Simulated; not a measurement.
Ga(N,P) alloys, wurtzite start, 32-atom cells

Cells and atoms relaxed. Order is of the mixed sites (0 random, negative unlike neighbours favoured); cells of high symmetry are ordered arrangements. Entry 1 is ordered too, despite its order near 0: its two P atoms are neighbours on the mixed sites and, with their periodic images, form endless straight rows, so its gap need not be that of a random alloy. Entries 2 to 4 each hold a single P atom, on equivalent sites: they are one arrangement run three times, so their agreement says nothing about the effect of disorder. Enthalpies are against end members in the wurtzite type. GaP need not be stable in the wurtzite type, so that mixing against the stable forms can cost more.

Calculation: PBE (plane waves to 420 eV, PAW). Scalar-relativistic, without spin–orbit coupling; PBE gaps are too small against experiment.

```json
[
 {"site fractions": "(1) N 0.875, P 0.125", "space group": "Pm", "order in the first shell": "+0.05", "volume (Å³/atom)": "12.75", "mixing enthalpy (meV a site of the first mixed sublattice)": "235", "PBE gap (eV)": "(withheld)"},
 {"site fractions": "(2) N 0.938, P 0.062", "space group": "P3m1", "order in the first shell": "-0.07", "volume (Å³/atom)": "12.25", "mixing enthalpy (meV a site of the first mixed sublattice)": "130", "PBE gap (eV)": "0.85"},
 {"site fractions": "(3) N 0.938, P 0.062", "space group": "P3m1", "order in the first shell": "-0.07", "volume (Å³/atom)": "12.25", "mixing enthalpy (meV a site of the first mixed sublattice)": "130", "PBE gap (eV)": "0.85"},
 {"site fractions": "(4) N 0.938, P 0.062", "space group": "P3m1", "order in the first shell": "-0.07", "volume (Å³/atom)": "12.25", "mixing enthalpy (meV a site of the first mixed sublattice)": "130", "PBE gap (eV)": "0.85"}
]
```

### Question
Some entries are withheld; supply them.

### Answer

- (1) N 0.875, P 0.125, PBE gap (eV): 0.00 (PBE closes the gap in this cell with its rows of P atoms; as PBE underestimates gaps and a random alloy has no such endless rows, this doesn't show that the real alloy is a metal)
